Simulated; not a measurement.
Consider a periodic stack without vacuum, hcp Ti (1 0 0) on rutile TiO2 (1 0 0), half a monolayer of H at both interfaces (film strained to the substrate, started from cuts of the bulks and a machine-learned relaxation): substrate slab Ti12O24, film Ti16H2, surface cells [[-1, 1], [-1, -1]] and [[1, 1], [-1, 1]], film strained by -0.2 and +0.9 %, outermost planes O/O and Ti/Ti as cut, which need not be the usual terminations and can put a slab off its formula. Its start:

```
CELL_PARAMETERS angstrom
      5.50874     0.00000     0.06268
      2.31956     4.99659    -0.00908
      0.07461    -1.24875    25.59284
ATOMIC_POSITIONS crystal
  Ti 0.50749 0.52065 0.13003
  Ti 0.00746 0.02116 0.12991
  Ti 0.52331 0.98985 0.04308
  Ti 0.02337 0.49042 0.04312
  O  0.34841 0.29030 0.99254
  O  0.85350 0.78904 0.99206
  O  0.35458 0.88518 0.16055
  O  0.85464 0.38532 0.16054
  O  0.65333 0.15170 0.09116
  O  0.15341 0.65144 0.09140
  O  0.14470 0.12534 0.06516
  O  0.64482 0.62603 0.06518
  Ti 0.47622 0.57634 0.30995
  Ti 0.97618 0.07699 0.31000
  Ti 0.49371 0.05042 0.22072
  Ti 0.99350 0.55085 0.22074
  O  0.34554 0.38995 0.18422
  O  0.84541 0.89005 0.18423
  O  0.31387 0.93665 0.34663
  O  0.81376 0.43639 0.34660
  O  0.62399 0.21331 0.27663
  O  0.12399 0.71328 0.27664
  O  0.12872 0.20651 0.25415
  O  0.62867 0.70651 0.25416
  Ti 0.43071 0.62500 0.48743
  Ti 0.93146 0.12246 0.48725
  Ti 0.45275 0.10150 0.40082
  Ti 0.95317 0.60129 0.40076
  O  0.31282 0.44680 0.37006
  O  0.81281 0.94693 0.37014
  O  0.22586 0.94762 0.53947
  O  0.73550 0.45580 0.53849
  O  0.56401 0.24514 0.46541
  O  0.06410 0.74422 0.46482
  O  0.08687 0.25314 0.43977
  O  0.58583 0.75337 0.43956
  Ti 0.41026 0.32017 0.64407
  Ti 0.88373 0.85204 0.64903
  Ti 0.52187 0.76733 0.58764
  Ti 0.99034 0.24491 0.59107
  Ti 0.09146 0.64061 0.75073
  Ti 0.58789 0.13798 0.74769
  Ti 0.34485 0.89713 0.68732
  Ti 0.84181 0.39420 0.68689
  Ti 0.82020 0.92229 0.84703
  Ti 0.31933 0.42087 0.84876
  Ti 0.06814 0.16343 0.78412
  Ti 0.56935 0.66284 0.78690
  Ti 0.66125 0.07427 0.94312
  Ti 0.18467 0.59187 0.94536
  Ti 0.75103 0.51050 0.89286
  Ti 0.26873 0.97309 0.88672
  H  0.26748 0.68398 0.63883
  H  0.95445 0.19901 0.92097
```

The start was prepared with a machine-learned potential, and the result is one local minimum, with the in-plane cell held and forces under 0.04 eV/Å; the film can end far from its bulk form.

Level of theory: PBE (plane waves to 420 eV, PAW). Scalar-relativistic, without spin–orbit coupling; the runs are not spin-polarised; PBE gaps are too small against experiment. Its k-point mesh 5×5×1, Fermi–Dirac width 0.05 eV.

Question: Predict the relaxed interface.

Answer: The interface area comes out as 27.5 Å² and the period comes out as 25.00 Å. The gaps between the outermost planes at the two interfaces is 1.35 and 0.67 Å. The Ti–Ti contacts across the interfaces within 1.22 times the sum of covalent radii comes out as 10, mean 2.99 Å, the O–Ti contacts across the interfaces within 1.22 times the sum of covalent radii is 10, mean 2.04 Å and the H–Ti contacts across the interfaces within 1.22 times the sum of covalent radii is 1, mean 1.98 Å.
